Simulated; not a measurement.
Consider a (001) superlattice of 6 layers of CdS and 6 of CdSe (both in the rock salt type), in-plane lattice that of BaO; the cell holds Cd12S6Se6 (CdS and CdSe held in this type, which need not be the stable form).

Level of theory: PBE (plane waves to 420 eV, PAW). Spin–orbit coupling is left out; PBE gaps are too small against experiment. Its k-point mesh 8×8×1, Fermi–Dirac width 0.01 eV.

### Question
Predict its period and gap.

### Answer
```
Quantity                                                                                                                                                                              Result
-----------------------------------------------------------------------  -------------------------------------------------------------------------------------------------------------------
period                                                                                                                                                                               33.92 Å
in-plane lattice vector                                                                                                                                                              3.941 Å
strain of bulk CdS held on this lattice, in plane and along the normal                                                                                                 +1.43 %, then -1.15 %
strain of bulk CdSe held on this lattice, in plane and along the normal                                                                                                -2.85 %, then +2.31 %
PBE gap of the superlattice over the mesh and listed points off it                                            closed, bands overlapping by 0.4 eV, a closing that PBE's small gaps can cause
band offsets                                                             not given, since the middle of a layer isn't like its bulk (the averaged potential bends, or planes rumple or pair)
```
